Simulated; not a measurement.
Input and output of a self-consistent single point for ZrCl3 (P3, 8 atoms in the cell) (unnamed code).

Method: PBEsol, default PAW files made with PBE (plane waves; the unnamed code).

```
CELL_PARAMETERS angstrom
      6.27825     0.00000     0.00000
     -3.13912     5.43712     0.00000
      0.00000     0.00000     6.63807
ATOMIC_POSITIONS crystal
  Zr 0.66667 0.33333 0.00753
  Zr 0.33333 0.66667 0.00000
  Cl 0.66253 0.66253 0.22842
  Cl 0.33747 0.33747 0.77158
  Cl 0.33747 0.00000 0.22842
  Cl 0.66253 0.00000 0.77158
  Cl 0.00000 0.33747 0.22842
  Cl 0.00000 0.66253 0.77158
```
Moments meant for the start (each program seeds them in its own way; μB, in the order of the atoms Zr Zr Cl Cl Cl Cl Cl Cl): 1.0 1.0 0.0 0.0 0.0 0.0 0.0 0.0.

Reference input (self-consistent single point, DFT, PBEsol, plane waves, default PAW files made with PBE): basis.ecutwfc = 420 eV; kpoints.mp_grid.grid = 4 4 3; hamiltonian.xc = pbesol; hamiltonian.pseudopotentials = {kind: paw} (the program's default PAW files); magnetization.spin_polarized = true; scf.occupations.method = gaussian; scf.occupations.width = 0.1 eV. This run's input differs from it in these lines:

Unnamed-code input:
```diff
@@ -18,3 +18,3 @@
 kpoints:
-  mp_grid: { grid: [4, 4, 3] }
+  mp_grid: { grid: [7, 7, 5] }
 hamiltonian:
@@ -25,3 +25,3 @@
 scf:
-  occupations: { method: gaussian, width: 0.1 }
+  occupations: { method: cold, width: 0.01 }
 output:
```

Output, abridged:

```
SCF iter   1: F=—  HF=-14641.980709 eV  |F-HF|=—  |Δ(HF+E_count)|=         —  Δρ=3.35e-2 (↑3.35e-2 ↓3.33e-2)  dr2=3.45e1  dr2_m=4.21e-2  M=2.000 μB ∫|m|=2.067 μB  β_m=0.30  ethr=3.10e-3  ⟨swp⟩=7.1  Hψ=15449  notcnv=0
Mixer restart at iter 1: flushing history
all-band conjugate gradients solve this SCF's bands
preconditioner: auto → Resta (q_TF=auto, 2.221 Å⁻¹)
   [... lines left out ...]
SCF iter  12: F=—  HF=-14635.689450 eV  |F-HF|=—  |Δ(HF+E_count)|=   1.36e-6  S|Δr|=    0.00e0  Δρ=4.82e-6 (↑4.82e-6 ↓2.58e-6)  dr2=2.74e-7  dr2_m=9.15e-9  M=2.000 μB ∫|m|=2.088 μB  β_m=0.99  ethr=3.48e-9  ⟨swp⟩=2.0  Hψ=4817  notcnv=0  defer=302
SCF iter  13: F=-14635.689450 eV  HF=-14635.689450 eV  |F-HF|=1.29e-8  |Δ(HF+E_count)|=   1.09e-7  S|Δr|=    0.00e0  Δρ=1.20e-6 (↑1.20e-6 ↓9.63e-7)  dr2=2.99e-8  dr2_m=3.46e-10  M=2.000 μB ∫|m|=2.088 μB  ethr=1.52e-10  ⟨swp⟩=11.7  Hψ=15601  notcnv=0
SCF 1 converged in 13 iterations: F = -14635.689450 eV  dr2 = 2.99e-8
Stability not checked (fill_not_monotonic)
Magnetization: 2.0000 μB (34.0000 up, 32.0000 down)
Absolute magnetization: 2.0871 μB (∫|ρ↑−ρ↓|, with the PAW one-centre terms)
Spin contamination: 0.0069 ħ² per cell (⟨S²⟩ above its minimum at these occupations)
Per-site moments (μB) at R_I (Å): [(0.49693622334643134, 1.04971929776589), (0.5071589005141975, 1.0617365361643964), (0.02190429114834859, 1.04971929776589), (0.020352344847899856, 1.0617365361643964), (0.021904291148348434, 1.0497192977658902), [...]
Free energy (F): -14635.689450 eV
Internal energy: -14635.689407 eV  (E = F + TS)
   [... lines left out ...]
Fermi energy:    5.248630 eV
   [... lines left out ...]
  atom   8  Cl     0.11344646    -0.27045189     0.51031961
--- Stress (GPa, compression-positive) ---
       -3.171376      -0.000000       0.000000
        0.000000      -3.171376       0.000000
        0.000000       0.000000      -2.608155
  P = ⅓ Tr σ = -2.9836 GPa (-29.836 kbar)
  The stress holds the Pulay correction. Without it, at fixed plane waves, as pw.x and ABINIT print it: P = -2.9914 GPa
```

The run converged in 13 iterations. Against the reference run the free energy goes up by 2.6 meV/atom, the pressure stays at -2.98 GPa, the largest force moves little (0.581 to 0.589 eV/Å) and the size of the net moment stays at 0.25 μB/atom.

The starting cell comes from a database of computed structures (which also holds hypothetical and non-ambient phases and stackings), without a prior relaxation at this level. Its lattice was rescaled by up to half a per cent. One atom was moved a little off its site on purpose. The magnetic order is the one reached from the typed start; others were not searched systematically. The unnamed code's pressure includes its estimate of the finite-basis (Pulay) stress.

Cost on one core of a shared machine: roughly 2 min.
